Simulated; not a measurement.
## AlN (Fm-3m, No. 225, 2 atoms in the cell; start mp-1330; rocksalt, the high-pressure phase; wurtzite is the stable one at ambient pressure)

All values below come from PBE0 form with 10 % exact exchange (PAW).

Numerical settings: plane-wave cutoff 460 eV, 10×10×10 k mesh, Fermi–Dirac smearing 0.01 eV, scalar-relativistic PAW data made under PBE.

Cell (relaxed with PBEsol):

```yaml
crystal:
  lattice:
    - [0.00000, 2.02265, 2.02265]
    - [2.02265, 0.00000, 2.02265]
    - [2.02265, 2.02265, 0.00000]
  atoms:
    - { symbol: Al, position: [0.50000, 0.50000, 0.50000] }
    - { symbol: N, position: [0.00000, 0.00000, 0.00000] }
```

```yaml
band_gap: 5.47 eV (on the SCF k mesh) (indirect)
smallest_direct_gap_on_the_k_points_sampled: 6.54 eV
```

Note: cell and atoms aren't relaxed at this level (pressure 1.6 GPa).

The computed numbers hold no vibrational or temperature effects.

It cost about 60 core-seconds (a rough figure) of CPU time.

A start named mp-… is a Materials Project structure, which need not be a measured phase.
